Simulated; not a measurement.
## Step by step: reaction energy

This concerns the reaction energy. Reaction: ZrB2 (P6/mmm) + 2 Si (diamond) → ZrSi2 (Cmcm) + 2 B (R-3m). Negative: the products are lower in energy.

ZrSi2 (Cmcm), 6 atoms in the cell; this is a cell whose start was taken from, or built on, an entry of a structure database, and that this text hasn't matched to a measured one. Conventional cell: a = 3.704 Å, b = 14.793 Å, c = 3.679 Å, α = 90.00°, β = 90.00°, γ = 90.00°.

ZrB2 (P6/mmm), 3 atoms in the cell. Conventional cell: a = b = 3.171 Å, c = 3.543 Å, α = β = 90.00°, γ = 120.00°.

Setting: static, neutral cells (PAW) whose structures rest at the PBE level. The program runs with its PAW set soft_1. Other levels take these structures, unless marked own geometry. A dispersion term (D3(BJ), or D4 for r2SCAN) was computed beside these levels and is taken off wherever the name lacks it. Space groups of crystals are read within 0.01 Å.

Total energies of the cells in eV, at zero smearing width. They compare only within one column; the weights balance every element.

```
cell           atoms  weight           PBE  r2SCAN (own geometry)
-------------  -----  ------  ------------  ---------------------
ZrSi2 (Cmcm)       6      +3  -10914.95228           -10950.33511
B (R-3m)          12      +1   -1870.99274            -1878.64917
ZrB2 (P6/mmm)      3      −6   -4498.74794            -4511.35857
Si (diamond)       2      −6   -1271.62301            -1278.13233
```

PBE: 3 × (-10914.95228) + (-1870.99274) − 6 × (-4498.74794) − 6 × (-1271.62301) = 6.376 eV; dividing by 6 gives 1.06 eV.

r2SCAN (own geometry): 3 × (-10950.33511) + (-1878.64917) − 6 × (-4511.35857) − 6 × (-1278.13233) = 7.291 eV; dividing by 6 gives 1.22 eV.

What follows from the PBE value: Per mole of the reaction as written, 1.063 eV × 96.485 = 102.6 kJ.
